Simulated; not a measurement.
```xyz
75
Lattice="12.1369 0.0000 0.0000 -6.0684 10.5108 0.0000 0.0000 0.0000 28.1800" Properties=species:S:1:pos:R:3 pbc="T T T"
Te    -1.0088     5.2454     8.8685
Te    -1.0214     8.7618     8.8685
Te    -4.0538    10.5093     8.8804
Te     2.0290     3.4984     8.8731
Te     2.0302     7.0145     8.8685
Te     5.0519     1.7537     8.8703
Te     5.0612     5.2588     8.8703
Te     5.0598     8.7669     8.8804
Te     2.0242    10.5188     8.8731
Te     8.0921     3.4982     8.8703
Te    -4.0532     7.0045     8.8731
Te    -1.0060     1.7455     8.8804
Mo    -2.0275     6.9973    10.6790
Mo    -2.0323    10.5176    10.6894
Mo     1.0154     1.7532    10.7007
Mo     1.0223     5.2563    10.6790
Mo     1.0052     8.7680    10.6790
Mo     4.0535     3.5102    10.6884
Mo     4.0562     7.0121    10.6894
Mo     4.0424    10.5136    10.7007
Mo     7.0701     1.7554    10.6884
Mo     7.0816     5.2452    10.6884
Mo    -5.0578     8.7548    10.7007
Mo    -2.0239     3.4920    10.6894
Te    -0.9989     5.2455    12.4845
Te    -1.0262     8.7532    12.4845
Te    -4.0475    10.5062    12.5169
Te     2.0408     3.5164    12.5047
Te     2.0251     7.0230    12.4845
Te     5.0480     1.7576    12.5123
Te     5.0665     5.2603    12.5123
Te     5.0540     8.7630    12.5169
Te     2.0027    10.5200    12.5047
Te     8.0907     3.4929    12.5123
Te    -4.0435     6.9852    12.5047
Te    -1.0065     1.7525    12.5169
Se    -3.7256     8.0980    15.9583
Se    -1.4087     5.6767    15.9809
Se    -0.4479     8.8924    15.9809
Se     0.0000     0.0000    15.9381
Se     0.9181     3.2353    15.9583
Se     1.8566     6.4525    15.9809
Se     2.8075     9.6883    15.9583
Se     3.2814     0.8083    15.9486
Se     4.1931     4.0316    15.9482
Se     5.1277     7.2649    15.9486
Se     6.5489     1.6156    15.9482
Se     7.4633     4.8637    15.9482
Se     9.7962     2.4376    15.9486
W     -3.2780     6.2086    17.6178
W     -0.9429     3.7763    17.6158
W      0.0000     7.0072    17.6366
W      6.5319     8.6251    17.5984
W      1.4014     1.3442    17.5984
W      2.3306     4.5677    17.6178
W      3.2695     7.8061    17.6158
W     -2.3266     9.4393    17.6158
W      4.6759     2.1534    17.6049
W      5.5954     5.3846    17.6049
W      0.9474    10.2454    17.6178
W      7.9340     2.9728    17.6049
W     10.2720     0.5415    17.5984
Se    -3.7417     8.0977    19.2655
Se    -1.4131     5.6595    19.2795
Se    -0.4606     8.9048    19.2795
Se     0.0000     0.0000    19.2524
Se     0.9265     3.2216    19.2655
Se     1.8737     6.4573    19.2795
Se     2.8152     9.7024    19.2655
Se     3.2680     0.8150    19.2610
Se     4.2036     4.0340    19.2642
Se     5.1402     7.2732    19.2610
Se     6.5416     1.6234    19.2642
Se     7.4602     4.8534    19.2642
Se     9.7971     2.4227    19.2610
```

Computed with PBE+D3(BJ) (plane waves to 420 eV, PAW). Spin–orbit coupling is left out; the runs are not spin-polarised; with elements this heavy it can move edges by tenths of an eV. Its k-point mesh 3×3×1, Fermi–Dirac width 0.01 eV. A dipole correction is on.

Task: Name the layers and their stacking, and give its binding, gap and band alignment.

Result: WSe2 (√13×√13) on MoTe2 (√12×√12), twisted by 163.9° (MoTe2 trigonal-prismatic (1H); WSe2 trigonal-prismatic (1H); layers strained to one cell).
step of the vacuum level across the stack (top less bottom): +0.05 eV
in-plane strain of WSe2 against the same sheet relaxed alone: +2.5 %
interaction energy of the frozen layers: -27.9 meV/Å²
interaction energy without the D3 term at this geometry: +5.5 meV/Å²
PBE gap over the mesh and listed points off it: 1.08 eV
valence and conduction edges under the vacuum level of the lower face: 4.83 and 3.75 eV
valence and conduction offsets, upper less lower, from the shift of the potential inside the sheets: -0.29 and -0.11 eV
pair of offsets from the separate layers' vacuum levels: -0.34 and -0.16 eV
alignment: type II (staggered) in this strained cell; stretching WSe2 lowers its conduction edge, and the conduction offset is small, so unstrained layers may align as type I
